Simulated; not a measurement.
Base system: GaAgSe₂ in the chalcopyrite structure (space group I-42d, No. 122).

```cif
data_Ag4Ga4Se8
_chemical_formula_sum 'Ag4 Ga4 Se8'
_space_group_name_H-M_alt 'I-42d'
_space_group_IT_number 122
_space_group_name_Hall 'I -4 2bw'
_cell_length_a 5.91655
_cell_length_b 5.91655
_cell_length_c 11.10304
_cell_angle_alpha 90.000
_cell_angle_beta 90.000
_cell_angle_gamma 90.000
loop_
_atom_site_label
_atom_site_type_symbol
_atom_site_symmetry_multiplicity
_atom_site_Wyckoff_symbol
_atom_site_fract_x
_atom_site_fract_y
_atom_site_fract_z
_atom_site_occupancy
Ag1 Ag 4 a 0.00000 0.00000 0.00000 1
Ga1 Ga 4 b 0.00000 0.00000 0.50000 1
Se1 Se 8 d 0.25000 0.22489 0.37500 1
```
(The calculation used a cell of 8 atoms; values per cell refer to that cell.)

Method: PBEsol/PAW, no spin-orbit coupling.

Carriers are added at fixed cell with a uniform background; the Fermi–Dirac width is that of 300 K.

One change was made to it. Results:

The Fermi level relative to the doped band's edge (positive inside the band; to 0.05 eV) amounts to +0.55 eV; the gap between the host's bands increases by 0.076 eV to 0.30 eV; the largest internal atomic displacement comes out as 0.047 Å; the gap character stays direct at Γ.

### Question
What was done to the base?
A) holes 2.0×10^21 cm⁻³
B) electrons 2.0×10^21 cm⁻³
C) holes 7.0×10^21 cm⁻³

### Answer
C, holes 7.0×10^21 cm⁻³. For comparison, the Fermi level from band edge in the other runs: holes 2.0×10^21 cm⁻³ gives +0.30 eV; electrons 2.0×10^21 cm⁻³ gives +1.40 eV.

Charged cell with a jellium background: band edges are those of the host's band count, energies are not comparable with the neutral cell, and many-body gap narrowing is missing. Whether these cells are dynamically stable was not tested. A zero or small gap of GaAgSe2 can be the functional's error rather than a property of the material.
